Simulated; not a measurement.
# NaI, response to strain

The parent structure is NaI in the rock salt structure (space group Fm-3m, No. 225; a = 6.528 Å). Axes: x, y, z lie along the cube axes.

Strains are applied to the cell and any free atomic positions relax; under biaxial strain the out-of-plane vector relaxes too.

Method: DFT with PBE, PAW potentials and a 420 eV plane-wave cutoff, no spin-orbit coupling.

| biaxial strain, plane normal [111], relaxed out of plane (%) | out-of-plane strain (%) |
|---|---|
| -2.5 | 2.16 |
| -2.08 | 1.80 |
| -1.67 | ? |
| -1.25 | 1.09 |
| -0.83 | 0.74 |
| -0.42 | 0.39 |
| 0 | 0.00 |

Task: Fit ε⊥ = −νε + γε² (strains in %) to the rows shown and predict the withheld row.

Result: Least squares on the printed values gives ν = 0.90 (the biaxial Poisson response) and γ = -0.014 (largest residual 0.02 %); this predicts 1.46 %, and the run gives 1.45 %, in agreement.

Whether these cells are dynamically stable was not tested.
